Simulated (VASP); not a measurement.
**CsCl: energy against strain**

CsCl (CsCl type, Pm-3m, 37.283 Å³/atom and stress up to 0.03 GPa in the relaxed cell, cube axes along x, y and z) under a strain ε along a cube axis (axis z), the other axes held. PBE in VASP (plane waves, PAW), 480 eV, 8×8×8 Γ-centred mesh, Gaussian smearing 0.05 eV; ions are relaxed, or left where forces stay under 0.02 eV/Å, within the symmetry of each cell. Against the start cell, which lies near the measured one, the relaxed cell differs by 6.6 % in volume; the values below rest on it.

Here s stands for strain and y for E less E0.

```csv
strain (%),E less E0 (meV/atom)
-3.00,?
-1.50,0.95
-1.00,0.44
-0.50,0.13
0.00,0.00
0.50,0.07
1.00,0.32
1.50,0.76
```

Taking a parabola for y over the 7 complete rows: Least squares gives y = 0.003 - 0.0621·s + 0.3786·s². Residuals (row less fit): 0.002, -0.004, 0.001, -0.003, 0.003, 0.001, -0.002; standard error 0.003 (degrees of freedom: 4). Twice the quadratic coefficient over the volume, 2 × 0.3786 meV × 10⁴ × 0.1602 / 37.283 Å³, is the elastic constant C11 = 32.5 ± 0.1 GPa (± standard error of the fit, which holds the terms cut off).

### Question
What does the fit predict for y at s = -3.00, and how far is the calculated value from it?

### Answer
y = 0.003 - 0.0621 × (-3.0) + 0.3786 × (-3.0)² = 3.597 meV/atom. The calculation gives 3.71 meV/atom, 0.113 meV/atom above the prediction (3.0 % of the range of y in the table). The row lies outside the fitted rows, so this is an extrapolation. The scatter of the fitted rows lies at the last printed digit.

A polynomial of degree 3 through the 12 other runs of the series gives 3.71 there, so most of the miss is curvature that the fit leaves out. Rows are the converged runs of the series near zero and its far end, less any whose ions stayed unrelaxed beside relaxed ones; series whose fitted rows scatter by over a few per cent of the range, as at a crossing or softening among them, aren't shown in this form. Most that stay on the fit to the last digits aren't either.
